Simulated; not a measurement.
A geometry from early in the relaxation of a constructed model of the (0001) surface of hcp Ti, (√3x√3)R30° layer of C, one a cell, on the site that continues the host's stacking (bottom of the slab: a bare face, its two planes held).

```xyz
19
Lattice="4.4080 2.5449 0.0000 -4.4080 2.5449 0.0000 0.0000 0.0000 29.5000" Properties=species:S:1:pos:R:3 pbc="T T T"
Ti     1.4693     0.8483     8.0312
Ti     0.0000     3.3933     8.0312
Ti    -1.4693     0.8483     8.0312
Ti     0.0000     1.6966    10.3569
Ti     2.9386     1.6966    10.3569
Ti    -2.9386     1.6966    10.3569
Ti     1.4693     0.8483    12.6892
Ti     0.0000     3.3933    12.6880
Ti    -1.4693     0.8483    12.6880
Ti    -0.0059     1.7000    15.0152
Ti     2.9445     1.7000    15.0152
Ti    -2.9386     1.6899    15.0152
Ti     1.4693     0.8483    17.3349
Ti     0.0000     3.3933    17.3775
Ti    -1.4693     0.8483    17.3775
Ti     0.0906     1.6443    19.7565
Ti     2.8480     1.6443    19.7565
Ti    -2.9386     1.8013    19.7565
C      1.4693     0.8483    21.0789
```

Slab: 19 atoms, 13.4 Å thick at the start; k 9x9x1, smearing 0.1 eV, dipole-corrected; one frame; held to the start's symmetry, so lower structures may exist; no spin, no spin-orbit, no U.

Question: Which of the free atoms feel forces over three tenths of the largest in PBE, and what are they? Held atoms (counted from 1): 1, 2, 3, 4, 5, 6.

Answer: 

```tsv
atom	Fx (eV/Å)	Fy	Fz
C19	0.00	0.00	-2.27
```
